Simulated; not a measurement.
A calculation on MoTe2 (P-6m2, No. 187, 9 atoms in the cell; start mp-1025576, a slab of three MoTe2 layers with vacuum along c; a measured phase of this formula has another space group) returned lattice constant a 3.540 Å, lattice parameter c 22.022 Å, cohesive energy 3.96 eV/atom.

Which level of theory produced these numbers?
A. LDA
B. r²SCAN
C. r²SCAN+rVV10
D. PBEsol

C, r²SCAN+rVV10

The others give: LDA 3.471 Å, 30.189 Å, 5.16 eV/atom; r²SCAN 3.563 Å, 31.620 Å, 3.69 eV/atom; PBEsol 3.493 Å, 30.686 Å, 4.53 eV/atom. Their c still holds the start's vacuum, across which these functionals barely attract, so it is no equilibrium layer spacing. rVV10 adds a long-range van der Waals attraction, and the vacuum closed.

Unless a cell is named, each level is at its own relaxed cell (LDA 35.00, PBEsol 36.03, r²SCAN 38.62, r²SCAN+rVV10 26.56 Å³/atom). All but the last of these volumes include vacuum and say nothing of the crystal's density.

Caveats: the relaxation could not lower the start's symmetry, so the cell can be a saddle point above a distorted one (LDA, r²SCAN, PBEsol, r²SCAN+rVV10). The program's density-functional and Hartree–Fock values are scalar-relativistic unless marked +SOC, with PAW data made under PBE.

A start named mp-… is a Materials Project structure, which need not be a measured phase.
